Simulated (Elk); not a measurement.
Several settings converged on ZrC (I4mm, 2 atoms in the cell)

```xyz
2
Lattice="0.0000 2.3571 2.3571 2.3571 0.0000 2.3571 2.3571 2.3571 0.0000" Properties=species:S:1:pos:R:3 pbc="T T T"
Zr     0.0000     0.0000     0.0500
C      2.3571     2.3571     2.3571
```

Base method: PBE, all-electron FP-LAPW, Elk's shipped species files, default APW+lo basis (Elk).

Base settings: xctype = 20; swidth = 0.00367493 Ha; ngridk = 4 4 4; rmtscf = 0.93; maxscl = 100.

**The density cutoff**

The second cell is the first with its lattice scaled by 0.98.

The mesh stays at the base's, so the ladder's end is converged at best in this setting alone.

Only quantities that move along the ladder and can be compared are tabulated.

| gmaxvr | free energy less the last step's (meV/atom) | energy of the compressed cell less the first (meV/atom) |
|---|---|---|
| 6.8 1/bohr | 19.46 | 27.21 |
| 7.7 1/bohr | -12.08 | 36.44 |
| 8.4 1/bohr | -6.57 | 35.16 |
| 9.7 1/bohr | 0.28 | 34.62 |
| 10.8 1/bohr | 0.05 | 34.88 |
| 11.9 1/bohr | -0.11 | 34.86 |
| 13.7 1/bohr | 0.00 | 34.94 |

Coarsest gmaxvr that holds the free energy within 2 meV/atom of the last step, with all finer ones: 9.7 1/bohr; the step before is off by 6.6 meV/atom.

Coarsest gmaxvr that holds the energy of the compressed cell less the first within 0.2 meV/atom of the last step, with all finer ones: 10.8 1/bohr; the step before is off by 0.32 meV/atom.

The energy difference between the two cells stays within 1 meV/atom of the last step's from 8.4 1/bohr on, the total only from 9.7 1/bohr on: much of the error is common to both cells and cancels.

**The setting lmaxapw**

The mesh stays at the base's, so the ladder's end is converged at best in this setting alone.

Only quantities that move along the ladder and can be compared are tabulated.

| lmaxapw | free energy less the last step's (meV/atom) |
|---|---|
| 6 | -19.37 |
| 7 | -8.03 |
| 9 | -0.75 |
| 10 | -0.13 |
| 12 | -0.01 |
| 14 | 0.00 |

Coarsest lmaxapw that holds the free energy within 0.5 meV/atom of the last step, with all finer ones: 10; the step before is off by 0.75 meV/atom.

On the base run: the starting cell has typed, rounded lattice constants, without a prior relaxation at this level. Its lattice was rescaled by up to half a per cent. One atom was moved a little off its site on purpose. Values depend on the basis (sphere radii, cutoffs, local orbitals), which need not be converged. Without a gap this mesh is coarse (it stands for a supercell whose shortest vector is 13 Å).

Left out of this page: 2 runs of the series outside the window shown, repeating another row's setting, or not comparable.
